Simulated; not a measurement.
Take LiNbO2 (space group P6_3/mmc, No. 194; a = 2.892 Å, c = 10.393 Å) as the base.

Computed with Kohn–Sham DFT with the PBEsol functional, run with PAW and 420 eV plane waves, spin-orbit coupling left out.

Base values:

```
Quantity   Result
--------  -------
Band gap  1.66 eV
```

The change: every lattice vector is stretched by 1.16 %, atoms relaxed at fixed cell.

Problem. How does this affect the band gap?

Solution. The band gap shrinks by 0.059 eV to 1.61 eV.

Problem. Estimate the effect on the energy relative to the base.

Solution. The energy grows by 5.9 meV/atom.

The cells carry an imposed strain or load. Whether these cells are dynamically stable was not tested.
